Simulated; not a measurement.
How far a parabola holds: energy against volume of zinc-blende ZnO (metastable phase)

System: zinc-blende ZnO (metastable phase). Method: PBEsol (PAW). Run with plane-wave cutoff 520 eV, 12×12×12 k mesh, Fermi–Dirac smearing 0.01 eV, scalar-relativistic PAW data made under PBE. The cell has no free parameter but its volume, all volumes share cutoff and mesh, and the runs aren't spin-polarised. Energies are free energies at the run's smearing, counted from the lowest row; static lattice.

```
V (Å³/atom)  E (meV/atom)
-----------  ------------
11.292               9.20
11.527               2.22
11.762               0.00
11.997               2.06
12.233               7.95
12.468                  ?
```

### Question
Fit E against V with a parabola, and predict the withheld value at V = 12.468.

### Answer
With u = V - 11.76, the rows have u = -0.46800, -0.23300, 0.00200, 0.23700, 0.47300. Least squares gives E = 0.003 - 1.317·u + 38.735·u². Residuals (row less fit): 0.097, -0.193, -0.001, 0.193, -0.096; standard error 0.216 (degrees of freedom: 2). The fitted curve has its minimum at V = 11.8, where E = -0.01. Its curvature is d²E/dV² = 2 × 38.735 meV/Å⁶, so B = V0·d²E/dV² × 0.1602 = 146 GPa. At the withheld row, u = 0.70800, so E = 0.003 - 1.317 × 0.70800 + 38.735 × 0.70800² = 18.487 meV/atom. The calculation gives 17.29 meV/atom, 1.197 meV/atom below the prediction (6.9 % of the range of E in the table, the withheld row included). The row lies outside the fitted rows, so this is an extrapolation. From the scatter of the fitted rows alone, a prediction at this place has a standard error of 0.510 meV/atom, so the miss is 2.3 times that.

The residuals are curvature that a parabola lacks, not noise. A solid that stiffens under compression and softens on expansion lies above the parabola at the compressed end and under it at the expanded end, as this row does. A third-order Birch-Murnaghan fit to the whole scan has B0 = 145 GPa. Only scans are tabulated whose curvature falls smoothly with volume, and where the parabola meets the shown rows within 5 % of their range and misses the end by 0.1 meV or more.

Note: the runs are single points with the atoms on their zinc-blende sites; only the volume was varied, and no distortion was tried.
